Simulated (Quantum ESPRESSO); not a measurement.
## Input and output of a self-consistent single point for a sheet of TiSe2 (3 atoms in the cell) (Quantum ESPRESSO)

Method: PBE, PseudoDojo standard norm-conserving (PBE) pseudopotentials (plane waves; Quantum ESPRESSO).

This input was run:

```fortran
&control
 calculation = 'scf'
 prefix = 'run'
 outdir = './tmp'
 pseudo_dir = './'
 verbosity = 'high'
 tprnfor = .true.
 tstress = .true.
/
&system
 ibrav = 0
 nat = 3
 ntyp = 2
 ecutwfc = 90
 occupations = 'smearing'
 smearing = 'gauss'
 degauss = 0.0099958
/
&electrons
 conv_thr = 1.0d-10
 mixing_beta = 0.4
/
ATOMIC_SPECIES
Ti    47.8670  Ti.upf
Se    78.9710  Se.upf
ATOMIC_POSITIONS bohr
Ti    0.0000000000    0.0000000000   16.0060020074
Se    0.0000000000    3.8658991088   18.7839076798
Se    3.3479668367    1.9329495544   13.2280963350
K_POINTS automatic
6 6 1  0 0 0
CELL_PARAMETERS angstrom
   3.5433355057     0.0000000000     0.0000000000
  -1.7716677528     3.0686185621     0.0000000000
   0.0000000000     0.0000000000    16.9400230000
```

Output, abridged:

```
     Message from routine setup:
     using ibrav=0 with symmetry is DISCOURAGED, use correct ibrav instead
     G-vector sticks info
     --------------------
     sticks:   dense  smooth     PW     G-vecs:    dense   smooth      PW
     Sum        1111    1111    313               143359   143359   21751

     bravais-lattice index     =            0
     lattice parameter (alat)  =       6.6959  a.u.
     unit-cell volume          =    1242.9847 (a.u.)^3
     number of atoms/cell      =            3
     number of atomic types    =            2
     number of electrons       =        44.00
     number of Kohn-Sham states=           26
     kinetic-energy cutoff     =      90.0000  Ry
     charge density cutoff     =     360.0000  Ry
     scf convergence threshold =      1.0E-10
     mixing beta               =       0.4000
     number of iterations used =            8  plain     mixing
     Exchange-correlation= PBE
                           (   1   4   3   4   0   0   0)

     crystal axes: (cart. coord. in units of alat)
               a(1) = (   1.000000   0.000000   0.000000 )
               a(2) = (  -0.500000   0.866025   0.000000 )
               a(3) = (   0.000000   0.000000   4.780813 )

     reciprocal axes: (cart. coord. in units 2 pi/alat)
               b(1) = (  1.000000  0.577350 -0.000000 )
               b(2) = (  0.000000  1.154701  0.000000 )
               b(3) = (  0.000000 -0.000000  0.209169 )

     ./Ti.upf
     Pseudo is Norm-conserving + core correction, Zval = 12.0
     Using radial grid of 1586 points,  6 beta functions with:

     ./Se.upf
     Pseudo is Norm-conserving + core correction, Zval = 16.0
     Using radial grid of 1214 points,  6 beta functions with:

     atomic species   valence    mass     pseudopotential
     Ti               12.00    47.86700     Ti( 1.00)
     Se               16.00    78.97100     Se( 1.00)

     12 Sym. Ops., with inversion, found

   Cartesian axes

     site n.     atom                  positions (alat units)
         1        Ti     tau(   1) = (   0.0000000   0.0000000   2.3904063  )
         2        Se     tau(   2) = (   0.0000000   0.5773503   2.8052709  )
         3        Se     tau(   3) = (   0.5000000   0.2886751   1.9755417  )

   Crystallographic axes

     site n.     atom                  positions (cryst. coord.)
         1        Ti     tau(   1) = (  0.0000000  0.0000000  0.5000000  )
         2        Se     tau(   2) = (  0.3333333  0.6666667  0.5867770  )
         3        Se     tau(   3) = (  0.6666667  0.3333333  0.4132230  )

     number of k points=     7  Gaussian smearing, width (Ry)=  0.0100
                       cart. coord. in units 2pi/alat
        k(    1) = (   0.0000000   0.0000000   0.0000000), wk =   0.0555556
        k(    2) = (   0.0000000   0.1924501   0.0000000), wk =   0.3333333
        k(    3) = (   0.0000000   0.3849002   0.0000000), wk =   0.3333333
        k(    4) = (   0.0000000  -0.5773503   0.0000000), wk =   0.1666667
        k(    5) = (   0.1666667   0.2886751   0.0000000), wk =   0.3333333
        k(    6) = (   0.1666667   0.4811252   0.0000000), wk =   0.6666667
        k(    7) = (   0.3333333   0.5773503   0.0000000), wk =   0.1111111

     Dense  grid:   143359 G-vectors     FFT dimensions: (  45,  45, 200)

     Initial potential from superposition of free atoms

     starting charge      43.9983, renormalised to      44.0000

     negative rho (up, down):  1.108E-05 0.000E+00

     Self-consistent Calculation

     iteration #  1     ecut=    90.00 Ry     beta= 0.40
     Davidson diagonalization with overlap

---- Real-time Memory Report at c_bands before calling an iterative solver
           173 MiB given to the printing process from OS
           142 MiB allocation reported by mallinfo(arena+hblkhd)
------------------
     ethr =  1.00E-02,  avg # of iterations =  2.0

     Threshold (ethr) on eigenvalues was too large:
     Diagonalizing with lowered threshold

     Davidson diagonalization with overlap

---- Real-time Memory Report at c_bands before calling an iterative solver
           200 MiB given to the printing process from OS
           159 MiB allocation reported by mallinfo(arena+hblkhd)
------------------
     ethr =  2.87E-04,  avg # of iterations =  3.6

     negative rho (up, down):  3.775E-06 0.000E+00

     total energy              =    -603.86596935 Ry
     estimated scf accuracy    <       0.13735206 Ry

     iteration #  2     ecut=    90.00 Ry     beta= 0.40
     Davidson diagonalization with overlap

---- Real-time Memory Report at c_bands before calling an iterative solver
           227 MiB given to the printing process from OS
           204 MiB allocation reported by mallinfo(arena+hblkhd)
------------------
     ethr =  3.12E-04,  avg # of iterations =  4.6

     negative rho (up, down):  2.674E-06 0.000E+00

     total energy              =    -603.86509216 Ry
     estimated scf accuracy    <       0.15705204 Ry

     iteration #  3     ecut=    90.00 Ry     beta= 0.40
     Davidson diagonalization with overlap

---- Real-time Memory Report at c_bands before calling an iterative solver
           233 MiB given to the printing process from OS
           209 MiB allocation reported by mallinfo(arena+hblkhd)
------------------
     ethr =  3.12E-04,  avg # of iterations =  3.1

     negative rho (up, down):  1.107E-06 0.000E+00

     total energy              =    -603.89393689 Ry
     estimated scf accuracy    <       0.03286245 Ry

   [... 8 blocks of this kind left out ...]

     iteration # 12     ecut=    90.00 Ry     beta= 0.40
     Davidson diagonalization with overlap

---- Real-time Memory Report at c_bands before calling an iterative solver
           263 MiB given to the printing process from OS
           239 MiB allocation reported by mallinfo(arena+hblkhd)
------------------
     ethr =  4.10E-12,  avg # of iterations =  2.3

     total energy              =    -603.89659255 Ry
     estimated scf accuracy    <          2.1E-10 Ry

     iteration # 13     ecut=    90.00 Ry     beta= 0.40
     Davidson diagonalization with overlap

---- Real-time Memory Report at c_bands before calling an iterative solver
           263 MiB given to the printing process from OS
           239 MiB allocation reported by mallinfo(arena+hblkhd)
------------------
     ethr =  4.73E-13,  avg # of iterations =  4.9

     End of self-consistent calculation

          k = 0.0000 0.0000 0.0000 ( 17959 PWs)   bands (ev):

   -57.5260 -47.2441 -47.2441 -47.2436 -47.2436 -47.2072 -47.2072 -47.2067
   -47.2067 -47.1885 -47.1882 -33.7802 -33.7535 -33.7535 -13.7492 -12.6269
    -4.4641  -2.4482  -2.4482  -1.1887   0.4368   0.4368   0.4718   0.4718
     1.0526   3.8065

     occupation numbers
     1.0000   1.0000   1.0000   1.0000   1.0000   1.0000   1.0000   1.0000
     1.0000   1.0000   1.0000   1.0000   1.0000   1.0000   1.0000   1.0000
     1.0000   1.0000   1.0000   1.0000   0.0008   0.0008   0.0002   0.0002
     0.0000   0.0000

          k = 0.0000 0.1925 0.0000 ( 17893 PWs)   bands (ev):

   -57.5243 -47.2438 -47.2437 -47.2436 -47.2432 -47.2074 -47.2074 -47.2066
   -47.2066 -47.1883 -47.1880 -33.7772 -33.7744 -33.7586 -13.4610 -12.5218
    -4.1209  -3.2211  -2.3627  -1.6063  -0.7030  -0.6082   0.5781   1.3602
     1.5401   2.8269

     occupation numbers
     1.0000   1.0000   1.0000   1.0000   1.0000   1.0000   1.0000   1.0000
     1.0000   1.0000   1.0000   1.0000   1.0000   1.0000   1.0000   1.0000
     1.0000   1.0000   1.0000   1.0000   1.0000   1.0000   0.0000   0.0000
     0.0000   0.0000

   [... 5 blocks of this kind left out ...]

     the Fermi energy is     0.1331 ev

!    total energy              =    -603.89659255 Ry
     estimated scf accuracy    <          9.7E-12 Ry
     smearing contrib. (-TS)   =      -0.00085523 Ry
     internal energy E=F+TS    =    -603.89573732 Ry

     The total energy is F=E-TS. E is the sum of the following terms:
     one-electron contribution =   -2062.14831098 Ry
     hartree contribution      =    1025.45918910 Ry
     xc contribution           =    -114.35506795 Ry
     ewald contribution        =     547.14845251 Ry

     convergence has been achieved in  13 iterations

     Forces acting on atoms (cartesian axes, Ry/au):

     atom    1 type  1   force =    -0.00000000    0.00000000    0.00000000
     atom    2 type  2   force =     0.00000000    0.00000000    0.03469297
     atom    3 type  2   force =     0.00000000   -0.00000000   -0.03469297

     Total force =     0.049063     Total SCF correction =     0.000025

          total   stress  (Ry/bohr**3)                   (kbar)     P=       14.33
   0.00006868  -0.00000000  -0.00000000           10.10       -0.00       -0.00
  -0.00000000   0.00006868  -0.00000000           -0.00       10.10       -0.00
  -0.00000000  -0.00000000   0.00015490           -0.00       -0.00       22.79

   JOB DONE.
```

The run converged in 13 iterations.

The starting cell was generated: these elements placed on a structure prototype, without a prior relaxation; it need not be a known phase or ordering of this composition. Its lattice was rescaled in the plane by a random factor within 2.5 % of one. Spin polarisation is off, so a magnetic state, if there is one, cannot be reached.

Cost on one core of a shared machine: roughly 60 s.
